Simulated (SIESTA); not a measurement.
# A self-consistent single point of C3N4 (P-6m2, 28 atoms in the cell) with SIESTA

Level of theory: SIESTA with GGA PBEsol, numerical atomic orbitals DZP, PseudoDojo PBEsol standard norm-conserving potentials (rewritten from UPF to PSML).

Input as run:

```
# files in the folder: C.psml N.psml (PseudoDojo PBEsol standard)
SystemName  C3N4
SystemLabel C3N4

NumberOfAtoms                28
NumberOfSpecies              2
%block ChemicalSpeciesLabel
  1 6 C
  2 7 N
%endblock ChemicalSpeciesLabel
LatticeConstant              1.0 Bohr
%block LatticeVectors
    13.482326625    0.000000000    0.000000000
    -6.741163313   11.676037578    0.000000000
     0.000000000    0.000000000   13.303464047
%endblock LatticeVectors
AtomicCoordinatesFormat      Ang
%block AtomicCoordinatesAndAtomicSpecies
    -1.274282353    3.383421393    0.000000000  1
    -0.000000000    5.590543213    0.000000000  1
     1.274282353    3.383421393    0.000000000  1
     3.567270000    3.452344714    0.000000000  1
     4.773453169    1.363174143    0.000000000  1
     2.361086831    1.363174143    0.000000000  1
     0.000000000    1.389896990    3.519945000  1
    -2.363583920    5.483744505    3.519945000  1
     2.363583920    5.483744505    3.519945000  1
     4.848633384    1.319768825    3.519945000  1
     2.285906616    1.319768825    3.519945000  1
     3.567270000    3.539155350    3.519945000  1
    -0.000003567    4.119130726    0.000000000  2
     4.750141059    0.032561712    0.000000000  2
     1.220398740    2.048669238    0.000000000  2
     4.731270201    4.097462050    0.000000000  2
     5.914141260    2.048669238    0.000000000  2
     2.403269799    4.097462050    0.000000000  2
     2.384398941    0.032561712    0.000000000  2
     3.567273567    2.059562274    0.000000000  2
    -1.162359257    2.037362230    3.519945000  2
    -1.221682957    6.166644549    3.519945000  2
     2.384042214    4.153379222    3.519945000  2
     1.221682957    6.166644549    3.519945000  2
    -2.384042214    4.153379222    3.519945000  2
     1.162359257    2.037362230    3.519945000  2
     0.000000000    0.000000000    3.519945000  2
     3.567273567    2.059562274    3.519945000  2
%endblock AtomicCoordinatesAndAtomicSpecies

XC.functional                GGA
XC.authors                   PBEsol
PAO.BasisSize                DZP
PAO.EnergyShift              0.01 Ry
MeshCutoff                   350 Ry
%block kgrid.MonkhorstPack
    5   0   0  0.0
    0   5   0  0.0
    0   0   4  0.0
%endblock kgrid.MonkhorstPack
OccupationFunction           FD
ElectronicTemperature        116.05 K

MaxSCFIterations             150
SCF.Mixer.Method             Pulay
SCF.Mixer.Weight             0.2
SCF.Mixer.History            8
SCF.DM.Tolerance             1.0E-04
Diag.ParallelOverK           true
WriteForces                  true
Charge.Mulliken              end
```

The program printed (abridged):

```
reinit: Reading from file input.fdf

reinit: System Name: C3N4
reinit: System Label: C3N4

coor:   Atomic-coordinates input format  =     Cartesian coordinates
coor:                                          (in Angstroms)

siesta: Atomic coordinates (Bohr) and species
siesta:     -2.40804   6.39374   0.00000  1        1
siesta:     -0.00000  10.56460   0.00000  1        2
siesta:      2.40804   6.39374   0.00000  1        3
siesta:      6.74116   6.52399   0.00000  1        4
siesta:      9.02052   2.57603   0.00000  1        5
siesta:      4.46181   2.57603   0.00000  1        6
   [... 17 lines left out ...]
siesta:      2.30865  11.65327   6.65173  2       24
siesta:     -4.50519   7.84875   6.65173  2       25
siesta:      2.19654   3.85006   6.65173  2       26
siesta:      0.00000   0.00000   6.65173  2       27
siesta:      6.74117   3.89201   6.65173  2       28

siesta: System type = bulk

initatomlists: Number of atoms, orbitals, and projectors:     28   364   224

siesta: ******************** Simulation parameters ****************************
redata: Spin configuration                          = none
redata: Time-Reversal Symmetry                      = T
redata: Number of Atomic Species                    =        2
redata: Mesh Cutoff                                 =   350.0000 Ry
redata: Net charge of the system                    =     0.0000 |e|
redata: Min. number of SCF Iter                     =        0
redata: Max. number of SCF Iter                     =      150
redata: SCF convergence failure will abort job
redata: SCF mix quantity                            = Hamiltonian
redata: Mix DM or H after convergence               =   F
redata: Recompute H after scf cycle                 =   F
redata: Mix DM in first SCF step                    =   T
redata: No kicks to SCF
redata: DM Mixing Weight for Kicks                  =     0.5000
   [... lines left out ...]
diag: Parallel distribution                         =     1 x     1
diag: Used triangular part                          = Lower
diag: Absolute tolerance                            =  0.100E-15
diag: Orthogonalization factor                      =  0.100E-05
diag: Memory factor                                 =  1.0000

superc: Internal auxiliary supercell:     3 x     3 x     3  =      27
superc: Number of atoms, orbitals, and projectors:    756   9828   6048

                        Single-point calculation

superc: Internal auxiliary supercell:     3 x     3 x     3  =      27
superc: Number of atoms, orbitals, and projectors:    756   9828   6048

outcell: Unit cell vectors (Ang):
        7.134540    0.000000    0.000000
       -3.567270    6.178693    0.000000
        0.000000    0.000000    7.039890

outcell: Cell vector modules (Ang)   :    7.134540    7.134540    7.039890
outcell: Cell angles (23,13,12) (deg):     90.0000     90.0000    120.0000
outcell: Cell volume (Ang**3)        :    310.3334
new_DM -- step:     1
Initializing Density Matrix...

Attempting to read DM from file... Failed...
DM filled with atomic data:

InitMesh: MESH = 72 x 72 x 80 = 414720
InitMesh: Mesh cutoff (required, used) =   350.000   356.903 Ry

stepf: Fermi-Dirac step function
        iscf     Eharris(eV)        E_KS(eV)     FreeEng(eV)     dDmax    Ef(eV) dHmax(eV)
   scf:    1    -6360.591826    -6430.783186    -6430.783186  1.856313 -4.840883  4.970096
   scf:    2    -6452.580455    -6443.769400    -6443.769400  0.048029 -5.045981  2.110860
   scf:    3    -6446.972186    -6445.999027    -6445.999027  0.035989 -5.091550  0.819202
   scf:    4    -6446.227205    -6446.128205    -6446.128205  0.020061 -4.264261  0.210738
   scf:    5    -6446.185290    -6446.160388    -6446.160388  0.011319 -4.206981  0.101684
   scf:    6    -6446.163528    -6446.164472    -6446.164472  0.004780 -4.177135  0.109852
   scf:    7    -6446.165842    -6446.165684    -6446.165684  0.001667 -4.188816  0.015610
   scf:    8    -6446.165775    -6446.165786    -6446.165786  0.000874 -4.186525  0.023909
   scf:    9    -6446.165869    -6446.165835    -6446.165835  0.000206 -4.188411  0.009323
   scf:   10    -6446.165848    -6446.165844    -6446.165844  0.000105 -4.189516  0.001319
   scf:   11    -6446.165844    -6446.165844    -6446.165844  0.000020 -4.189673  0.000220
SCF Convergence by DM+H criterion
max |DM_out - DM_in|         :     0.0000199458
max |H_out - H_in|      (eV) :     0.0002204417
SCF cycle converged after 11 iterations

Using DM_out to compute the final energy and forces

siesta: E_KS(eV) =            -6446.1658

siesta: E_KS - E_eggbox =     -6446.1658

siesta: Atomic forces (eV/Ang):
     1    0.418629    0.241380    0.000000
     2    0.000273   -0.483234   -0.000000
     3   -0.418411    0.241569    0.000000
   [... 25 lines left out ...]
   Tot   -0.000001   -0.000000   -0.000000
   Max    0.663742
   Res    0.290275    sqrt( Sum f_i^2 / 3N )
   Max    0.663742    constrained

Stress tensor Voigt[x,y,z,yz,xz,xy] (kbar):      -31.17      -31.15       26.19        0.00        0.00        0.02
(Free)E + p*V (eV/cell)    -6443.8330
Target enthalpy (eV/cell)    -6446.1658

siesta: Program's energy decomposition (eV):
siesta: Ebs     =     -1887.418761
siesta: Eions   =     10577.373206
siesta: Ena     =      2275.823129
siesta: Ekin    =      4409.363686
siesta: Enl     =      -507.925986
siesta: Eso     =         0.000000
siesta: Edftu   =         0.000000
siesta: DEna    =       -52.630759
siesta: DUscf   =         8.135491
siesta: DUext   =         0.000000
siesta: Ex      =     -1827.413090
siesta: Ec      =      -174.145108
siesta: Exc     =     -2001.558198
siesta: Eharris =     -6446.165844
siesta: Etot    =     -6446.165844
siesta: FreeEng =     -6446.165844

siesta: Atomic forces (eV/Ang):
siesta:      1    0.418629    0.241380    0.000000
siesta:      2    0.000273   -0.483234   -0.000000
siesta:      3   -0.418411    0.241569    0.000000
siesta:      4    0.000298   -0.184311    0.000000
siesta:      5   -0.159253    0.091945    0.000000
siesta:      6    0.159766    0.091897    0.000000
   [... 18 lines left out ...]
siesta:     25    0.510375   -0.443264    0.000000
siesta:     26    0.128446    0.663742   -0.000000
siesta:     27   -0.000162    0.000094   -0.000000
siesta:     28   -0.000338    0.000195    0.000000
siesta: ----------------------------------------
siesta:    Tot   -0.000001   -0.000000   -0.000000

   [... lines left out ...]

siesta: Cell volume =        310.333363 Ang**3

siesta: Pressure (static):
siesta:                Solid            Molecule  Units
siesta:           0.00008187          0.00010846  Ry/Bohr**3
siesta:           0.00751721          0.00995802  eV/Ang**3
siesta:          12.04389376         15.95450255  kBar

mulliken: Atomic and Orbital Populations:

Species: C
Atom  Qatom  Qorb
               2s      2s      2py     2pz     2px     2py     2pz     2px
               3Pdxy   3Pdyz   3Pdz2   3Pdxz   3Pdx2-y2
   1  4.375   0.837   0.280   0.778   0.706   0.664   0.244   0.207   0.281
              0.133   0.070   0.011   0.064   0.099
   2  4.375   0.837   0.280   0.608   0.706   0.835   0.299   0.207   0.226
   [... 21 lines left out ...]

Species: N
Atom  Qatom  Qorb
               2s      2s      2py     2pz     2px     2py     2pz     2px
               3Pdxy   3Pdyz   3Pdz2   3Pdxz   3Pdx2-y2
  13  4.533   0.650   0.475   0.276   1.060   0.276   0.690   0.328   0.690
              0.024   0.015   0.006   0.015   0.024
  14  4.751   0.788   0.429   0.357   0.929   0.916   0.666   0.204   0.380
   [... 29 lines left out ...]

mulliken: Qtot =      128.000

Mulliken Atomic Populations:
Atom #   charge [q] valence [e]  Species
     1    -0.375076    4.375076  C
     2    -0.375076    4.375076  C
     3    -0.375075    4.375075  C
   [... 25 lines left out ...]
 Total     0.000000
```

The run converged in 11 iterations.

The starting cell comes from a database of computed structures (which also holds hypothetical and non-ambient phases and stackings), without a prior relaxation at this level. Values carry the incompleteness of an atom-centred basis. The Mulliken charges make carbon negative and nitrogen positive, against their electronegativities: this comes from how the overlapping orbitals of this basis are shared out between atoms, and isn't the real direction of charge transfer.

Cost on one core of a shared machine: roughly 2 min.
